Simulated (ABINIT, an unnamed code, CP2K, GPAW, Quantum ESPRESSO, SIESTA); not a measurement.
## Sb₂Te₃ (R-3m, 5 atoms in the cell) computed with different codes at matched settings

Self-consistent single point.

```xyz
5
Lattice="2.1735 1.2549 10.6984 -2.1735 1.2549 10.6984 0.0000 -2.5097 10.6984" Properties=species:S:1:pos:R:3 pbc="T T T"
Sb     0.0000     0.0000    19.3919
Sb     0.0000     0.0000    12.7033
Te     0.0000     0.0000    25.1159
Te     0.0000     0.0000     6.9793
Te     0.0000     0.0000     0.0000
```

Shared settings, as the unnamed code writes them: kpoints.mp_grid.grid = 4 4 4; scf.occupations.method = gaussian; scf.occupations.width = 0.0147 Ry. Potentials and cutoffs stand in the table.

| code | model | pressure (GPa) | largest force (eV/Å) | cutoff |
|---|---|---|---|---|
| GPAW | PBEsol, GPAW PAW datasets PBEsol (made by gpaw-setup) | -3.22 | 0.336 | 600 eV |
| SIESTA | GGA PBEsol, numerical atomic orbitals DZP, PseudoDojo PBEsol standard norm-conserving potentials (rewritten from UPF to PSML) | -2.84 | 0.194 | grid 400 Ry |
| ABINIT | PBEsol, PAW (JTH v2.0 PBE PAW, files made for PBE) | -2.99 | 0.288 | 40 Ry |
| CP2K | PBEsol, GPW, DZVP-MOLOPT-SR-GTH basis, GTH-PBE potentials (GTH_POTENTIALS) | -1.22 | 0.038 | grid 400 Ry |
| Quantum ESPRESSO | PBEsol, PSlibrary PAW (PBE) pseudopotentials | -3.02 | 0.299 | 40 Ry |
| unnamed code | PBEsol, PAW files made with PBE | -2.98 | 0.306 | 30.9 Ry |

Size of the force on each atom (eV/Å): Sizes of forces hide their directions.

```csv
code,Sb1,Sb2,Te3,Te4,Te5
GPAW,0.076,0.076,0.336,0.336,0.000
SIESTA,0.170,0.170,0.194,0.194,0.000
ABINIT,0.055,0.055,0.288,0.288,0.000
CP2K,0.038,0.038,0.009,0.009,0.000
Quantum ESPRESSO,0.051,0.051,0.299,0.299,0.000
unnamed code,0.075,0.075,0.306,0.306,0.000
```

On the unnamed code's run: spin-orbit coupling is off.

The spread over the programs that give each value: pressure within 2.00 GPa; largest force within 0.298 eV/Å.

SIESTA and CP2K use small atom-centred bases, whose incompleteness enters pressures, forces and empty levels differently from a plane-wave cutoff. The unnamed code's pressure is given at a fixed set of plane waves, as the other plane-wave codes print theirs. In the pressure, CP2K (by 1.78) lies more than 1 GPa from the median of the plane-wave programs. In the force vectors, SIESTA (by 0.497) and CP2K (by 0.311) lie more than 0.08 eV/Å from the median of the plane-wave programs.

The shared mesh is coarse (it stands for a supercell whose shortest vector is 17 Å), so the values are not converged in it.

The starting cell comes from a database of computed structures (which also holds hypothetical and non-ambient phases and stackings), without a prior relaxation at this level. Its lattice was rescaled by a random factor within 2.5 % of one.

Left out of this page: Elk and FLEUR (not drawn, or without a comparable value).

Keys are those of the unnamed code.
